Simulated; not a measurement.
# fcc Pd: the defect C interstitial

Computed with PBE, PAW (plane waves to 420 eV). Set-up: 32-site cell; 6×6×6 shifted k-points; start: void with 6Pd nearest; not converged in cell size; the relaxation kept the symmetry of the starting site.

Neighbours after relaxation, in Å: of the C atom: Pd 2.02, Pd 2.02, Pd 2.02, Pd 2.02, Pd 2.02, Pd 2.02.

Formation energies E_f are those of the neutral cell. Chemical conditions: host crystal and elements as references (Δμ(C) = 0.00 eV; C taken from its element, since no compound that bounds it was computed at this level; only phases computed here count, gases as isolated molecules at 0 K). Reference phases: C: graphite.

The name describes the start; the neighbours show where the atoms ended.

```csv
charge,moment (μB),point group,largest move off a lattice site (Å),"E_f, host crystal and elements as references (eV)"
0,not spin-polarised,Oh,0.05,0.56
```

Point groups are those of the whole cell at tolerances of 0.03 and 0.1 Å ("near" where only the looser one holds); none is given for unsettled states.

No other site or start that was run ended lower by more than 0.1 eV.
